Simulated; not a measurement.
# CeO2, thickness series

Take CeO$_{2}$ in the fluorite structure (space group Fm-3m, No. 225; a = 5.438 Å) as the base. Axes: x, y, z lie along the cube axes.

Free-standing slabs (3 atom(s) a layer) normal to [111] with 15 Å of vacuum; in-plane cell held at bulk. Atoms are relaxed in the slabs of 2 to 6 layers, but the single layer keeps its bulk-cut positions, so its gap isn't strictly comparable with the others.

Level of theory: Kohn–Sham DFT with the r2SCAN functional, run with PAW and 500 eV plane waves, without spin-orbit coupling, earlier PAW set.

Notes on the quantities. excess energy per area of both faces: slab less bulk energy over the cell's area: twice a surface energy.

```json
[
 {"change": "base", "band gap": "2.16 eV", "excess energy per area of both faces": "–", "gap character": "–"},
 {"change": "1 layer", "band gap": "2.06 eV", "excess energy per area of both faces": "–", "gap character": "indirect, K–Γ (36 % along) → Γ"},
 {"change": "2 layers", "band gap": "2.07 eV", "excess energy per area of both faces": "1.71 J/m²", "gap character": "indirect, K–Γ (57 % along) → Γ"},
 {"change": "3 layers", "band gap": "2.12 eV", "excess energy per area of both faces": "1.72 J/m²", "gap character": "indirect, k = (0, 0.300, 0) in the run's primitive reciprocal basis → Γ"},
 {"change": "4 layers", "band gap": "2.12 eV", "excess energy per area of both faces": "1.72 J/m²", "gap character": "indirect, k = (0, 0.300, 0) in the run's primitive reciprocal basis → Γ"},
 {"change": "5 layers", "band gap": "2.12 eV", "excess energy per area of both faces": "1.72 J/m²", "gap character": "indirect, k = (0, 0.300, 0) in the run's primitive reciprocal basis → M"},
 {"change": "6 layers", "band gap": "2.12 eV", "excess energy per area of both faces": "1.72 J/m²", "gap character": "indirect, k = (0, 0.300, 0) in the run's primitive reciprocal basis → M"}
]
```

The excess energy carries the mismatch between the slab's and the bulk's meshes. Whether these cells are dynamically stable was not tested. Seeded moments were not kept for the base. All final runs are without spin polarisation. k-point labels follow each cell's own Brillouin zone.
